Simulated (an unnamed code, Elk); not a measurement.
An unnamed-code input for a self-consistent single point of LiF (Fm-3m, 2 atoms in the cell) (DFT, PBE, plane waves, PAW files):

Unnamed-code input:
```yaml
crystal:
  lattice:
    - [0.00000000, 1.97767000, 1.97767000]
    - [1.97767000, 0.00000000, 1.97767000]
    - [1.97767000, 1.97767000, 0.00000000]
  atoms:
    - { symbol: Li, position: [0.00000000, 0.00000000, 0.00000000] }
    - { symbol: F, position: [0.50000000, 0.50000000, 0.50000000] }
basis:
  ecutwfc: 420.0
kpoints:
  mp_grid:
    grid: [9, 9, 9]
hamiltonian:
  xc: pbe
  pseudopotentials:
    paw: { folder: ./paw }
    kind: paw
scf:
  occupations:
    method: fixed
output:
  forces: true
  eigenvalues: true
  stress: true
```

### Question
Give the Elk input for the same structure, mesh, smearing and functional.

### Answer
This is the input that was run; spellings and numerical settings could be chosen otherwise.

```
tasks
  0

xctype
  20

rgkmax
  7.0

rmtscf
  0.94

stype
  0

swidth
  0.0001

scale
  5.285276233

avec
    0.0000000000    0.7071067812    0.7071067812
    0.7071067812    0.0000000000    0.7071067812
    0.7071067812    0.7071067812    0.0000000000

sppath
  './'

atoms
  2   : nspecies
  'Li.in'   : spfname
  1   : natoms; atposl, bfcmt below
  0.0000000000  0.0000000000  0.0000000000    0.0 0.0 0.0
  'F.in'   : spfname
  1   : natoms; atposl, bfcmt below
  0.5000000000  0.5000000000  0.5000000000    0.0 0.0 0.0

ngridk
  9 9 9
```

Basis, cutoffs, solver keys and any potentials are the target program's own. This input uses DFT, PBE, all-electron FP-LAPW, Elk's shipped species files, default APW+lo basis. Both were run: gap on the mesh 9.597 eV in the unnamed code and 9.556 in Elk.

On Elk: the starting cell comes from a database of computed structures (which also holds hypothetical and non-ambient phases and stackings), without a prior relaxation at this level. Its lattice was rescaled by a random factor within 2.5 % of one. For this run, on top of that: lattice scaled by 0.98. Values depend on the basis (sphere radii, cutoffs, local orbitals), which need not be converged.

On the unnamed code: the starting cell comes from a database of computed structures (which also holds hypothetical and non-ambient phases and stackings), without a prior relaxation at this level. Its lattice was rescaled by a random factor within 2.5 % of one. For this run, on top of that: lattice scaled by 0.98. With a pressure of about 7 GPa the cell is away from its equilibrium volume at this level.
